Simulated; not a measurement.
# Smallest direct gap on the k points sampled of PtCl2 (C2/m, No. 12; start mp-1219748; another space group than a measured phase of this formula) at several levels of theory

No measured value is used here.

| level (code) | value (eV) |
|---|---|
| LDA | 0.67 |
| PBEsol+SOC | 0.68 |
| HSE06+SOC | 2.34 |
| PBE0 | … |

### Question
What belongs in the gaps?

### Answer

- PBE0, value (eV): 3.15

Computed values are for a static lattice. Spin–orbit coupling is included only where a level's name says +SOC; with heavier elements it mostly lowers gaps and can invert bands.  Values are at the PBE-D3(BJ) cell. Cutoffs and k meshes differ between the levels. The program's density-functional and Hartree–Fock values are scalar-relativistic unless marked +SOC, with PAW data made under PBE.

A start named mp-… is a Materials Project structure, which can be a computed phase never made.
